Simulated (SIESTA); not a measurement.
## Converging shifted k-point meshes: GaAs (R3m, 2 atoms in the cell)

```xyz
2
Lattice="0.0000 2.8391 2.8391 2.8391 0.0000 2.8391 2.8391 2.8391 0.0000" Properties=species:S:1:pos:R:3 pbc="T T T"
Ga     0.0289     0.0289     0.0289
As     1.4196     1.4196     1.4196
```

Method of the run: GGA PBEsol, numerical atomic orbitals DZP, PseudoDojo PBEsol standard norm-conserving potentials (rewritten from UPF to PSML) run with SIESTA 5.4.2.

Base settings: XC.functional = GGA; XC.authors = PBEsol; potentials = PseudoDojo PBEsol standard; PAO.BasisSize = DZP; PAO.EnergyShift = 0.005 Ry; MeshCutoff = 350 Ry; kgrid.MonkhorstPack = 3 3 3; OccupationFunction = FD; ElectronicTemperature = 20 meV; MaxSCFIterations = 150.

Shifted meshes do not hold Γ, so a gap read on them misses any band edge there.

Only quantities that move along the ladder and can be compared are tabulated.

Core times come from one kind of shared machine, to one figure; runs under 30 s give none.

The starting cell has typed, rounded lattice constants, without a prior relaxation at this level. Its lattice was rescaled by up to half a per cent. One atom was moved a little off its site on purpose. Values carry the incompleteness of an atom-centred basis.

```tsv
kgrid.MonkhorstPack	free energy less the last step's (meV/atom)	pressure (GPa)	largest difference of a force vector from the last step's (eV/Å)	gap on the mesh (eV)	core time / last (rough)
2 2 2 shifted by 0.5 0.5 0.5	73.89	0.94	0.593	2.065	–
3 3 3 shifted by 0.5 0.5 0.5	9.49	0.83	0.100	1.385	–
4 4 4 shifted by 0.5 0.5 0.5	1.91	0.81	0.009	1.373	–
5 5 5 shifted by 0.5 0.5 0.5	0.83	0.83	0.012	1.181	–
6 6 6 shifted by 0.5 0.5 0.5	0.43	0.84	0.013	1.189	0.2
7 7 7 shifted by 0.5 0.5 0.5	0.26	0.85	0.010	1.107	–
8 8 8 shifted by 0.5 0.5 0.5	0.17	0.85	0.007	1.056	0.2
9 9 9 shifted by 0.5 0.5 0.5	0.11	0.86	0.005	0.958	–
10 10 10 shifted by 0.5 0.5 0.5	0.07	0.86	0.003	0.878	0.2
11 11 11 shifted by 0.5 0.5 0.5	0.05	0.86	0.002	0.812	0.1
12 12 12 shifted by 0.5 0.5 0.5	0.03	0.86	0.002	0.757	0.4
13 13 13 shifted by 0.5 0.5 0.5	0.02	0.86	0.001	0.711	0.2
14 14 14 shifted by 0.5 0.5 0.5	0.02	0.86	0.001	0.671	0.3
16 16 16 shifted by 0.5 0.5 0.5	0.01	0.86	0.000	0.608	0.3
18 18 18 shifted by 0.5 0.5 0.5	0.00	0.86	0.000	0.560	0.4
20 20 20 shifted by 0.5 0.5 0.5	0.00	0.86	0.000	0.522	0.5
22 22 22 shifted by 0.5 0.5 0.5	0.00	0.86	0.000	0.492	1
```

Coarsest kgrid.MonkhorstPack that holds the free energy within 0.5 meV/atom of the last step, with all finer ones: 6 6 6 shifted by 0.5 0.5 0.5, at about 0.2 of the last step's time; the step before is off by 0.83 meV/atom.

Coarsest kgrid.MonkhorstPack that holds the pressure within 0.05 GPa of the last step, with all finer ones: 5 5 5 shifted by 0.5 0.5 0.5; the step before is off by 0.05 GPa.

The gap on the mesh jumps up and down from mesh to mesh; it is no smooth measure of convergence.
